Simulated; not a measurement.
**CO on the (0001) surface of 4H silicon carbide (H on every top atom; a constructed slab, bottom: 1 H on 1 bottom sites), one in a cell of 33 Å², started at the site 'top H'**

Host crystal: 4H silicon carbide, with a band gap (PBE, scalar-relativistic without spin-orbit coupling).

These are PBE with D3(BJ) dispersion (plane waves to 420 eV, PAW) values and carry that method's errors.

Set-up: 42 atoms, 10.8 Å thick at the start with caps and adatoms under the adsorbate (thin: gaps and levels are the slab's own); mesh 4x4x1; 0.01 eV smearing; dipole correction on; 20 atoms held, the rest relaxed; held to the start's symmetry, so lower structures may exist; no spin, no spin-orbit, no U. At the end no host atom lies within bonding distance. In D3-corrected PBE this state lies 0.05 eV over the lowest of the starts that converged ('bridge H-H (span 3.1 Å)').

```json
{
  "adsorption energy against CO(g)": "-63 meV",
  "change_of_the_step_from_the_bottom_to_the_top_vacuum_level_against_the_clean_slab": "-0.24 eV",
  "energy_released_by_relaxation": "0.13 eV",
  "height of the binding atom over the mean of the host atoms within 0.3 Å of the top one": "2.946 Å",
  "nearest_host_atoms_of_the_binding_atom": "H at 2.95 Å, H at 4.27 Å, H at 4.27 Å",
  "largest_move_of_a_host_atom": "0.04 Å",
  "cost": "roughly 4 core-minutes"
}
```

A negative adsorption energy means that the adsorbate is more stable on the surface than in its reference.
